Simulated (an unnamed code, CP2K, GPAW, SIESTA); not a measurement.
Mg7Cu (P-6m2, 8 atoms in the cell) computed with different codes at matched settings

Self-consistent single point.

```yaml
crystal:
  lattice:
    - [6.19671, 0.00000, 0.00000]
    - [-3.09836, 5.36651, 0.00000]
    - [0.00000, 0.00000, 5.01070]
  atoms:
    - { symbol: Mg, position: [0.16593, 0.33185, 0.00000] }
    - { symbol: Mg, position: [0.16593, 0.83407, 0.00000] }
    - { symbol: Mg, position: [0.66815, 0.83407, 0.00000] }
    - { symbol: Mg, position: [0.98963, 0.49481, 0.50000] }
    - { symbol: Mg, position: [0.50519, 0.01037, 0.50000] }
    - { symbol: Mg, position: [0.50519, 0.49481, 0.50000] }
    - { symbol: Mg, position: [0.00000, 0.00000, 0.50000] }
    - { symbol: Cu, position: [0.66667, 0.33333, 0.00000] }
```

Shared settings, as the unnamed code writes them: kpoints.mp_grid.grid = 4 4 5; scf.occupations.method = gaussian; scf.occupations.width = 0.1 eV. Potentials and cutoffs stand in the table.

```json
[
 {"code": "unnamed code", "model": "LDA (PW92), PAW files made with PBE", "pressure (GPa)": "-2.85", "largest force (eV/Å)": "0.090", "cutoff": "default"},
 {"code": "CP2K", "model": "LDA (Pade form), GPW, DZVP-MOLOPT-SR-GTH basis, GTH-PADE potentials (GTH_POTENTIALS)", "pressure (GPa)": "-1.43", "largest force (eV/Å)": "0.238", "cutoff": "grid 1000 Ry"},
 {"code": "GPAW", "model": "LDA (Perdew-Wang 92), GPAW PAW datasets LDA (gpaw-data 1.0.1)", "pressure (GPa)": "-2.84", "largest force (eV/Å)": "0.091", "cutoff": "850 eV"},
 {"code": "SIESTA", "model": "LDA PW92, numerical atomic orbitals DZP, PseudoDojo LDA standard norm-conserving potentials (rewritten from UPF to PSML)", "pressure (GPa)": "-1.38", "largest force (eV/Å)": "0.047", "cutoff": "grid 400 Ry"}
]
```

Size of the force on each atom (eV/Å): Sizes of forces hide their directions.

```json
[
 {"code": "unnamed code", "Mg1": "0.011", "Mg2": "0.011", "Mg3": "0.011", "Mg4": "0.090", "Mg5": "0.090", "Mg6": "0.090", "Mg7": "0.000", "Cu8": "0.000"},
 {"code": "CP2K", "Mg1": "0.238", "Mg2": "0.238", "Mg3": "0.238", "Mg4": "0.065", "Mg5": "0.065", "Mg6": "0.065", "Mg7": "0.000", "Cu8": "0.000"},
 {"code": "GPAW", "Mg1": "0.010", "Mg2": "0.010", "Mg3": "0.010", "Mg4": "0.091", "Mg5": "0.091", "Mg6": "0.091", "Mg7": "0.000", "Cu8": "0.000"},
 {"code": "SIESTA", "Mg1": "0.047", "Mg2": "0.047", "Mg3": "0.047", "Mg4": "0.035", "Mg5": "0.035", "Mg6": "0.035", "Mg7": "0.000", "Cu8": "0.000"}
]
```

On the unnamed code's run: spin polarisation is off.

The spread over the programs that give each value: pressure within 1.47 GPa; largest force within 0.191 eV/Å.

CP2K and SIESTA use small atom-centred bases, whose incompleteness enters pressures, forces and empty levels differently from a plane-wave cutoff. The unnamed code's pressure is given at a fixed set of plane waves, as the other plane-wave codes print theirs. In the pressure, CP2K (by 1.42) and SIESTA (by 1.47) lie more than 1 GPa from the median of the plane-wave programs. In the force vectors, CP2K (by 0.227) lies more than 0.08 eV/Å from the median of the plane-wave programs.

The starting cell comes from a database of computed structures (which also holds hypothetical and non-ambient phases and stackings), without a prior relaxation at this level.

Keys are those of the unnamed code.
